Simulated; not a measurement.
# Sc under a change: biaxial strain −0.63 %, plane normal [001], relaxed out of plane

Base system: Sc in the hcp (Mg type) structure (space group P6_3/mmc, No. 194; a = 3.275 Å, c = 5.105 Å; relaxed with 0.1 eV smearing). Axes: x lies along a and z along c of the hexagonal cell.

Perturbation: compressive biaxial strain of 0.63 % in the plane normal to [001], as in epitaxy on a mismatched substrate; the out-of-plane cell vector and the atoms relax.

Level of theory: plane-wave PAW DFT at the PBEsol level (unnamed code 420 eV), spin-orbit coupling left out. k-mesh 20×20×11 (Γ-centred); smearing 0.1 eV (Fermi–Dirac), for the changed cell.

* **Volume per atom**: 23.50 Å³ (base 23.71 Å³)
* **Space group**: P6_3/mmc (No. 194) (base P6_3/mmc (No. 194))
* **Shortest interatomic distance**: 3.177 Å (base 3.177 Å)
* **Pressure (mean of the normal stresses, compression positive)**: 0.5 GPa (base 0.0 GPa)
* **Band gap**: zero (base zero)
* **Out-of-plane strain**: +0.37 %
* **Mean in-plane stress (compression positive)**: +0.8 GPa

Stability against distortions was not tested. All final runs are without spin polarisation.
